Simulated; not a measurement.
A structure of (CdS)6/(CdSe)6 rock salt (001) superlattice on BaO (CdS and CdSe held in this type, which need not be the stable form) off equilibrium:

```xyz
24
Lattice="3.9412 0.0000 0.0000 0.0000 3.9412 0.0000 0.0000 0.0000 33.6450" Properties=species:S:1:pos:R:3 pbc="T T T"
Cd     0.0000     0.0000     0.0000
S      1.9706     1.9706     0.0000
Cd     1.9706     1.9706     2.7024
S      0.0000     0.0000     2.7024
Cd     0.0000     0.0000     5.4048
S      1.9706     1.9706     5.4048
Cd     1.9706     1.9706     8.1072
S      0.0000     0.0000     8.1072
Cd     0.0000     0.0000    10.8096
S      1.9706     1.9706    10.8096
Cd     1.9706     1.9706    13.5120
S      0.0000     0.0000    13.5120
Cd     0.0000     0.0000    16.3158
Se     1.9706     1.9706    16.3158
Cd     1.9706     1.9706    19.2209
Se     0.0000     0.0000    19.2209
Cd     0.0000     0.0000    22.1260
Se     1.9706     1.9706    22.1260
Cd     1.9706     1.9706    25.0311
Se     0.0000     0.0000    25.0311
Cd     0.0000     0.0000    27.9362
Se     1.9706     1.9706    27.9362
Cd     1.9706     1.9706    30.8412
Se     0.0000     0.0000    30.8412
```

Method: PBE (plane waves to 420 eV, PAW). No spin–orbit coupling. Its k-point mesh 8×8×1, Fermi–Dirac width 0.01 eV.

**Question.** What forces act on the atoms (eV/Å, in the order given), and what is the pressure?

**Answer.** 
```tsv
atom	Fx	Fy	Fz
Cd1	0.000	0.000	0.170
S2	0.000	0.000	-0.121
Cd3	0.000	0.000	-0.009
S4	0.000	0.000	-0.016
Cd5	0.000	0.000	0.004
S6	0.000	0.000	-0.002
Cd7	0.000	0.000	-0.004
S8	0.000	0.000	0.002
Cd9	0.000	0.000	0.009
S10	0.000	0.000	0.016
Cd11	0.000	0.000	-0.170
S12	0.000	0.000	0.121
Cd13	0.000	0.000	-0.150
Se14	0.000	0.000	0.120
Cd15	0.000	0.000	0.014
Se16	0.000	0.000	0.011
Cd17	0.000	0.000	-0.005
Se18	0.000	0.000	0.000
Cd19	0.000	0.000	0.005
Se20	0.000	0.000	0.000
Cd21	0.000	0.000	-0.014
Se22	0.000	0.000	-0.011
Cd23	0.000	0.000	0.150
Se24	0.000	0.000	-0.120
```

Pressure: 1.35 GPa.
